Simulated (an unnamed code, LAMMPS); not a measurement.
## Si sphere of 47 atoms, radius 0.65 nm, coherent in Ge, 5x5x5 cubic cells at the host's lattice parameter

Cell 28.80 × 28.80 × 28.80 Å, Si47Ge953, 1000 atoms. Prepared with Tersoff's 1989 multicomponent potential (SiCGe.tersoff) run with LAMMPS: minimisation of the atoms' positions in this fixed cell, which is too wide for the potential (tension of about 4 GPa, against 0.4 GPa by PBE after its steps in the same cell). 

That structure was relaxed on with PBE, support functions at accuracy medium on the grid of 370 eV run with the unnamed code. Basis: localised support functions (accuracy medium) on a full density matrix. k-points: zone centre alone; occupations: Fermi-Dirac, 0.010 eV; spin polarisation not allowed. No spin-orbit coupling.

Q: What does DFT change in the classical structure?

A: The energy falls by 0.7 meV an atom over 3 steps; atoms move by 0.015 Å root mean square, 0.05 Å at most.
```csv
quantity,classical minimum,after DFT steps
4-fold atoms (%),100.0,100.0
spread of bond angles (°),0.5,0.7
"energy over the crystal(s), each by its own level (eV/atom)",0.006,0.003
```
